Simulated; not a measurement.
Base system: MgSe in the rock salt structure (space group Fm-3m, No. 225; a = 5.472 Å).

Structures relaxed with r2SCAN (PAW; 500 eV plane waves; spin-orbit coupling left out).

Base:

Simulated powder pattern, Cu Kα1, λ = 1.54056 Å (kinematic, ideal powder, no thermal factors, no anomalous dispersion; the 14 strongest lines at most, above 2 %, up to 2θ = 90°):

| 2θ (°) | I/Imax (%) | hkl |
|---|---|---|
| 28.22 | 51 | (111) |
| 32.70 | 100 | (200) |
| 46.92 | 71 | (220) |
| 55.66 | 23 | (311) |
| 58.37 | 24 | (222) |
| 68.53 | 11 | (400) |
| 75.70 | 9.5 | (331) |
| 78.03 | 31 | (420) |
| 87.20 | 23 | (422) |

Now apply this change: a fraction x = 0.25 of the Se sites is given to Pt, ordered in a cell of 8 atoms (starting symmetry P4/mmm) and fully relaxed.

Starting cell:

```xyz
8
Lattice="0.0000 -2.7110 -2.7110 0.0000 -2.7110 2.7110 -10.8440 0.0000 0.0000" Properties=species:S:1:pos:R:3 pbc="T T T"
Se     0.0000     0.0000     0.0000
Se    -8.1330    -2.7110     0.0000
Se    -5.4220    -2.7110     2.7110
Pt    -2.7110    -2.7110     0.0000
Mg    -8.1330    -2.7110     2.7110
Mg    -5.4220    -2.7110     0.0000
Mg    -2.7110    -2.7110     2.7110
Mg     0.0000    -2.7110     0.0000
```

After the change:

Simulated powder pattern, Cu Kα1, λ = 1.54056 Å (kinematic, ideal powder, no thermal factors, no anomalous dispersion; the 14 strongest lines at most, above 2 %, up to 2θ = 90°):

```tsv
2θ (°)	I/Imax (%)	hkl
8.07	47	(001)
24.59	17	(101)
28.40	100	(102)
32.69	46	(004)
33.02	89	(110)
47.15	65	(114)
47.40	32	(200)
55.75	15	(106)
56.18	30	(212)
58.77	34	(204)
78.18	15	(118)
78.73	14	(224)
78.91	14	(310)
88.06	22	(314)
```

The indices refer to each structure's own conventional cell; one index is shown for lines that coincide. The space group is now P4/mmm (No. 123).

These are small ordered cells, not random alloys; other orderings at the same x differ. Stability against distortions was not tested.
